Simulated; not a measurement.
The parent structure is ZrS2 in the CdI2 type structure (space group P-3m1, No. 164; layered, stacked along the Cartesian z axis).

```yaml
crystal:
  lattice:
    - [3.63482, 0.00000, 0.00000]
    - [-1.81741, 3.14785, 0.00000]
    - [0.00000, 0.00000, 5.71960]
  atoms:
    - { symbol: Zr, position: [0.00000, 0.00000, 0.00000] }
    - { symbol: S, position: [0.33333, 0.66667, 0.25534] }
    - { symbol: S, position: [0.66667, 0.33333, 0.74466] }
```

Cartesian axes are those of the cell as printed.

The values are results of an electronic-structure code, PBE-D3(BJ), PAW, cutoff 420 eV, scalar-relativistic without spin-orbit coupling, not measurements.

Strains are applied to the cell and any free atomic positions relax.

One change was made to it. Results:

The band gap goes up by 0.07 eV (0.66 eV → 0.73 eV); the valence-band top at Γ (three highest levels, from the VBM) becomes 0.00, -0.25, -0.38 eV (base: 0.00, -0.24, -0.24 eV).

What was done to the base?
A. uniaxial strain ε_xx = +0.50 %
B. uniaxial strain ε_xx = +2.50 %
C. uniaxial strain ε_xx = −2.50 %
D. uniaxial strain ε_xx = −1.50 %
E. uniaxial strain ε_xx = −2.00 %

B, uniaxial strain ε_xx = +2.50 %. For comparison, the band gap in the other runs: uniaxial strain ε_xx = +0.50 % gives 0.67 eV; uniaxial strain ε_xx = −2.00 % gives 0.53 eV; uniaxial strain ε_xx = −1.50 % gives 0.56 eV; uniaxial strain ε_xx = −2.50 % gives 0.49 eV.

Whether these cells are dynamically stable was not tested.
